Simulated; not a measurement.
The reference is PbF2 in the fluorite structure (space group Fm-3m, No. 225; a = 5.8987 Å). Axes: x, y, z lie along the cube axes.

Method: PBEsol, scalar-relativistic without spin-orbit coupling.

One thing is altered: an isotropic linear strain of −2.50 %, atoms relaxed at fixed cell.

Problem. Predict the stress tensor and what it implies for the stiffness.

Solution. Stress of the strained cell less that of the base (GPa, compression positive):
```
   6.96    0.00    0.00
   0.00    6.96    0.00
   0.00    0.00    6.96
```

Then B = −ΔP/(ΔV/V₀) with ΔV/V₀ = -0.0731 gives secant stiffness values (nonlinear terms included at this strain): B ≈ 95 GPa.

As a check, the harmonic strain energy −½ V₀ Δσ:ε is 28 meV/atom; the computed energy rise is 25 meV/atom.

Whether these cells are dynamically stable was not tested.
